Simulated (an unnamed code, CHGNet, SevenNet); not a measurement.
GaS (P6₃/mmc, No. 194; start mp-556742), layered, with the Ga–Ga pairs of all layers in line along c; this is not the stacking of ordinary β-GaS, which has the same space group: properties by level of theory

```
level (code)           lattice constant a (Å)  lattice parameter c (Å)
---------------------  ----------------------  -----------------------
CHGNet 0.3.0 (CHGNet)                   3.646                   15.799
SevenNet-0 (SevenNet)                   3.635                   17.404
PBEsol (unnamed code)                    (withheld)                   16.158
PBE-D4 (unnamed code)                         3.586                   15.131
```

Question: Some entries are withheld; supply them.

Answer: 
- PBEsol (unnamed code), lattice constant a (Å): 3.569

Caveats: the relaxation could not lower the start's symmetry, so the cell can be a saddle point above a distorted one (CHGNet 0.3.0, SevenNet-0, PBEsol, PBE-D4). The unnamed code's density-functional and Hartree–Fock values are scalar-relativistic unless marked +SOC, with PAW data made under PBE.

The computed numbers hold no vibrational or temperature effects.

A start named mp-… is a Materials Project structure, which can be a computed phase never made.
